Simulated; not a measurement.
```
CELL_PARAMETERS angstrom
      3.51285     0.00000     0.00000
      0.00000     3.51285     0.00000
      0.00000     0.00000     4.88286
ATOMIC_POSITIONS crystal
  Fe 0.50000 0.50000 0.00000
  Fe 0.00000 0.00000 0.00000
  S  0.50000 0.00000 0.24496
  S  0.00000 0.50000 0.75504
```

FeS (P4/nmm), LDA, DFPT electron-phonon coupling, linearised Boltzmann equation (plane waves, PAW, scalar-relativistic): the phonon-limited resistivity at 300 K is 11.2 μΩ·cm (x, the basal plane), 11.2 μΩ·cm (y, the basal plane), 170 μΩ·cm (z, c). Third figures are kept for the arithmetic.

Q: How anisotropic is it, and between which bounds lies a dense polycrystal with random grains and no boundary scattering?

A: Largest over smallest: 15.2. Upper bound, grains in series: (11.2 + 11.2 + 170)/3 = 64 μΩ·cm. Lower bound, grains side by side: 3/Σ(1/ρ) = 16.3 μΩ·cm. The best single-crystal direction lies 31 % under the lower bound.

A metal at this level (no band gap). Only scattering by harmonic phonons is included (no impurities, grain boundaries, electron-electron scattering or thermal expansion). Spin-orbit coupling is left out. The run warned that the eigensolver left some states short of its tolerance. Halving the electron mesh (24x24x20) moves the resistivity by up to 4 % at 300 K, the mean free path by up to 4 %. Smearing 0.20 eV; phonons on a 4x4x3 q mesh, which this run doesn't test.

Formula and space group known from diffraction (Crystallography Open Database), not checked to be the room-temperature form: FeS (P4/nmm). Treated as nonmagnetic (a ferromagnetic start lost its moment, other orders weren't tried): FeS (P4/nmm).
